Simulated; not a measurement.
Start of a relaxation of fcc Al (1 1 1) on wurtzite BeO (0 0 1) (film strained to the substrate, faces as cut), prepared with a machine-learned potential:

```yaml
crystal:
  lattice:
    - [2.71181, 0.00000, 0.01625]
    - [1.35590, 2.34849, -0.00760]
    - [-0.88006, -0.73959, 24.17873]
  atoms:
    - { symbol: Be, position: [0.41880, 0.29654, 0.07436] }
    - { symbol: Be, position: [0.75920, 0.66703, 0.16602] }
    - { symbol: O, position: [0.42398, 0.32546, 0.14488] }
    - { symbol: O, position: [0.75122, 0.62195, 0.05527] }
    - { symbol: Be, position: [0.43805, 0.36575, 0.25733] }
    - { symbol: Be, position: [0.78041, 0.73156, 0.34834] }
    - { symbol: O, position: [0.44517, 0.39072, 0.32786] }
    - { symbol: O, position: [0.76929, 0.69126, 0.23648] }
    - { symbol: Be, position: [0.45321, 0.43130, 0.43889] }
    - { symbol: Be, position: [0.79388, 0.80152, 0.53261] }
    - { symbol: O, position: [0.45931, 0.46032, 0.51232] }
    - { symbol: O, position: [0.78522, 0.75728, 0.41952] }
    - { symbol: Al, position: [0.86705, 0.37720, 0.65528] }
    - { symbol: Al, position: [0.22519, 0.74146, 0.75607] }
    - { symbol: Al, position: [0.55813, 0.12251, 0.85840] }
    - { symbol: Al, position: [0.75867, 0.57159, 0.96350] }
```

The numbers are results of PBE (plane waves to 420 eV, PAW), not measurements. Scalar-relativistic, without spin–orbit coupling; the runs are not spin-polarised. Its k-point mesh 13×13×1, Fermi–Dirac width 0.05 eV.

Held fixed: cell quantities a, b, gamma; free forces relaxed under 0.04 eV/Å.

### Question
What does it relax into, and how much energy is released?

### Answer
The energy falls by 0.248 eV, and the end has space group P1.

```yaml
crystal:
  lattice:
    - [2.71134, 0.00047, 0.05288]
    - [1.35605, 2.34835, -0.01871]
    - [-0.54952, -1.04690, 23.53412]
  atoms:
    - { symbol: Be, position: [0.48307, 0.25251, 0.07137] }
    - { symbol: Be, position: [0.78970, 0.64563, 0.16507] }
    - { symbol: O, position: [0.46270, 0.29806, 0.14274] }
    - { symbol: O, position: [0.82276, 0.57173, 0.04928] }
    - { symbol: Be, position: [0.42991, 0.37195, 0.25870] }
    - { symbol: Be, position: [0.73688, 0.76493, 0.35233] }
    - { symbol: O, position: [0.40984, 0.41736, 0.32999] }
    - { symbol: O, position: [0.76958, 0.69104, 0.23635] }
    - { symbol: Be, position: [0.37704, 0.49132, 0.44595] }
    - { symbol: Be, position: [0.68326, 0.88509, 0.54035] }
    - { symbol: O, position: [0.35647, 0.53715, 0.51753] }
    - { symbol: O, position: [0.71670, 0.81043, 0.42364] }
    - { symbol: Al, position: [0.97353, 0.29378, 0.64522] }
    - { symbol: Al, position: [0.26819, 0.69902, 0.75007] }
    - { symbol: Al, position: [0.55861, 0.10714, 0.85511] }
    - { symbol: Al, position: [0.84855, 0.51629, 0.96341] }
```
